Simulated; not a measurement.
# Migration barriers: Sc-vacancy pair in tetragonal SrTiO3, charge state +1

Defect migration in tetragonal SrTiO3: Sc-vacancy pair (Sc on one host Ti site, one O site vacant), charge state +1. Calculation: PBE, PAW (plane waves to 420 eV).

Cell of 80 host sites held at the relaxed PBE lattice; one k-point at (0.250, 0.250, 0.250); Fermi-Dirac width 0.01 eV, spin-restricted; finite-size errors left in. Static, classical nuclei. The charge state is imposed; whether it is stable for some Fermi level was not computed. Forms of the defect that were not tried may lie lower.

Barriers: single points on a 2×2×2 k-point mesh shifted by half a step at the bands' geometries.

```csv
Route,Start site over the lowest site run (eV),Hop (Å),Forward barrier (eV),Backward barrier (eV),Neighbours at the start,Neighbours at the saddle,Saddle order,"Forward, on the band's own sampling (eV)"
a nearby O atom hops onto the vacant site (Sc-vacancy distance between ideal sites 1.97 → 4.41 Å),0.13,2.19,0.31,0.44,"Ti at 1.94, Ti at 2.04 Å",Ti at 1.78 Å,not checked,0.32
a nearby O atom hops onto the vacant site (Sc-vacancy distance between ideal sites 1.97 → 4.24 Å),0.23,2.11,0.28,0.47,"Ti at 1.97, Ti at 1.99 Å",Ti at 1.80 Å,not checked,0.29
a nearby O atom hops onto the vacant site (Sc-vacancy distance between ideal sites 1.97 → 4.55 Å),0.23,2.21,0.31,0.51,"Ti at 1.90, Ti at 2.13 Å",Ti at 1.80 Å,not checked,0.31
a nearby O atom hops onto the vacant site (Sc-vacancy distance between ideal sites 1.97 → 4.40 Å),0.23,2.18,0.40,0.43,"Ti at 1.96, Ti at 1.99 Å",Ti at 1.78 Å,not checked,0.40
```

Paths come from nudged elastic bands with a climbing image. Of the routes that converged and passed our checks, the lowest saddle point lies 0.44 eV above the lowest of the sites run (a nearby O atom hops onto the vacant site (Sc-vacancy distance between ideal sites 1.97 → 4.41 Å)); other sites, such as split forms, and other routes may lie lower.  A further band (a nearby O atom hops onto the vacant site (Sc-vacancy distance between ideal sites 1.97 Å throughout), 2.44 Å) gave 0.82 eV forward on its own sampling, 1.04 eV above the lowest site run, but it passes through another well, so it is not taken as a result.
